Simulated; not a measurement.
Zn: uniaxial strain ε_xx = −0.50 %

The reference is Zn in the hcp (Mg type) structure (space group P6_3/mmc, No. 194; a = 2.613 Å, c = 4.781 Å; relaxed with 0.1 eV smearing). Axes: x lies along a and z along c of the hexagonal cell.

Perturbation: the cell is compressed by 0.50 % along x with no lateral relaxation; the atoms relax in the strained cell.

All numbers come from PBEsol (plane waves to 420 eV, PAW, spin-orbit coupling left out). k-mesh 25×25×13 (Γ-centred); smearing 0.1 eV (Fermi–Dirac). The relaxed cell of Zn depends strongly on these two settings: a 20×20×10 mesh with 0.05 eV smearing gives a = 2.636 Å and c = 4.657 Å, a larger shift than the strain applied here. Base and strained cell were run with the same mesh and smearing.

- Volume per atom = 14.06 Å³ (base 14.14 Å³)
- Space group = Cmcm (No. 63) (base P6_3/mmc (No. 194))
- Shortest interatomic distance = 2.600 Å (base 2.613 Å)
- Energy relative to the base (free energy F) = +0.2 meV/atom
- Band gap = zero (base zero)
- Stress (xx, yy, zz, yz, xz, xy; compression positive) = (1.1, 0.2, 0.3, 0.0, 0.0, 0.0) GPa

No phonon test of stability was made.

The program is a quantum-chemistry and plane-wave code.
